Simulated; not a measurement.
The parent structure is WSe₂ in the 2H-MoS2 type structure (space group P6_3/mmc, No. 194; a = 3.279 Å, c = 12.786 Å; layered, stacked along the Cartesian z axis). Axes: x lies along a and z along c of the hexagonal cell.

All numbers come from Kohn–Sham DFT with the PBE-D3(BJ) functional, run with PAW and 420 eV plane waves, without spin-orbit coupling.

Perturbation: uniaxial strain ε_yy = −4.99 %, all other strain components held at zero, atoms relaxed at fixed cell.

Task: Predict the stress tensor and what it implies for the stiffness.

Result: Stress of the strained cell less that of the base (GPa, compression positive):
```
   2.28    0.00    0.00
   0.00   12.01    0.00
   0.00    0.00    0.78
```

Then −Δσ_ii/ε with ε = -0.0499 gives secant stiffness values (nonlinear terms included at this strain): C22 ≈ 241 GPa, C12 ≈ 46 GPa and C23 ≈ 16 GPa.

As a check, the harmonic strain energy −½ V₀ Δσ:ε is 37 meV/atom; the computed energy rise is 35 meV/atom.

Whether these cells are dynamically stable was not tested.
